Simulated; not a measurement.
AlN: response to strain

Consider AlN in the zinc blende structure (space group F-43m, No. 216).

```
CELL_PARAMETERS angstrom
      0.00000     2.18887     2.18887
      2.18887     0.00000     2.18887
      2.18887     2.18887     0.00000
ATOMIC_POSITIONS crystal
  Al 0.00000 0.00000 0.00000
  N  0.25000 0.25000 0.25000
```

Cartesian axes are those of the cell as printed.

The cell is stretched along z with its other strains held at zero, and any free atomic positions relax.

All numbers come from DFT with PBEsol, PAW potentials and a 420 eV plane-wave cutoff, spin-orbit coupling left out.

Notes on the quantities. energy relative to the base: free energy F.

| uniaxial strain ε_zz (%) | energy relative to the base (meV/atom) |
|---|---|
| 0 | 0.0 |
| 0.5 | 0.2 |
| 1 | 0.9 |
| 1.5 | ? |
| 2 | 3.7 |

Fit ΔE = Aε² + Bε³ (ε in %) to the rows shown and predict the withheld row.

Least squares on the printed values gives A = 0.860 and B = 0.032 meV/atom (largest residual 0.0 meV/atom); this predicts 2.0 meV/atom, and the run gives 2.1 meV/atom, in agreement within the rounding. Energies rounded to 0.1 meV/atom fix A only roughly and B not at all: its positive sign doesn't show that the crystal stiffens under tension. The stresses of the same runs show it softening slightly.

Whether these cells are dynamically stable was not tested. This is not the structure that AlN has at room temperature and ambient pressure.
